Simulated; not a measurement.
**Fault energy of cubic SiC on sliding a {111} shuffle plane along <112>**

Cell of 6 layers at fixed height, atoms free along the normal alone. Materials are held in the type named, stable or not.

Level of theory: PBE (plane waves to 420 eV, PAW). No spin–orbit coupling; PBE gaps are too small against experiment.

```json
[
 {"slide (a/6<112>)": "0.2", "γ (mJ/m²)": "___"},
 {"slide (a/6<112>)": "0.4", "γ (mJ/m²)": "1277"},
 {"slide (a/6<112>)": "0.5", "γ (mJ/m²)": "1862"},
 {"slide (a/6<112>)": "0.6", "γ (mJ/m²)": "2451"},
 {"slide (a/6<112>)": "0.8", "γ (mJ/m²)": "3338"},
 {"slide (a/6<112>)": "1.25", "γ (mJ/m²)": "___"},
 {"slide (a/6<112>)": "1.5", "γ (mJ/m²)": "3790"},
 {"slide (a/6<112>)": "1.75", "γ (mJ/m²)": "4799"}
]
```

Q: What belongs in the gaps?

A: 
- 0.2, γ (mJ/m²): 354
- 1.25, γ (mJ/m²): 3473
